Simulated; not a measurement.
What biaxial strain +2.00 %, plane normal [111], relaxed out of plane does to KZnF3

The parent structure is KZnF3 in the cubic perovskite structure (space group Pm-3m, No. 221; a = 4.127 Å). Axes: x, y, z lie along the cube axes.

One thing is altered: biaxial strain +2.00 %, plane normal [111], relaxed out of plane (Cartesian); in-plane vectors clamped, the third vector and the atoms free.

The values are results of an electronic-structure code, PBE, PAW, cutoff 420 eV, scalar-relativistic without spin-orbit coupling, not measurements. Settings: 8×8×8 k-points, 0.05 eV Fermi–Dirac smearing.

The space group becomes R-3m (No. 166) (base: Pm-3m (No. 221)) and the shortest interatomic distance rises by 0.0165 Å, from 2.064 Å to 2.080 Å. The energy goes up by 4.1 meV/atom and the pressure (mean of the normal stresses, compression positive) decreases by 15.24 kbar, from 0.1 kbar to -15.2 kbar. The band gap shrinks by 0.065 eV (3.71 eV → 3.65 eV) and the gap character is indirect, T → Γ. The electron mass remains 0.44 mₑ (at Γ) and the out-of-plane strain comes out as -1.64 %. The ratio −ε⊥/ε∥ comes out as 0.82.

Final structure (turned so that z lies along the plane normal):

```
CELL_PARAMETERS angstrom
      5.95385     0.00000     0.00000
      2.97693     5.15619     0.00000
      2.97693    -1.71873     2.34392
ATOMIC_POSITIONS crystal
  K  0.00000 0.00000 0.00000
  Zn 0.00000 0.50000 0.50000
  F  0.50000 0.00000 0.00000
  F  0.00000 0.50000 0.00000
  F  0.50000 0.50000 0.00000
```

Masses are band curvatures over ±0.01 Å⁻¹ around the edge. Stability against distortions was not tested. Many cubic perovskites are stable only at high temperature; tilts and polar distortions were not tested. Labels are those of the standard path for the cell's own space group.
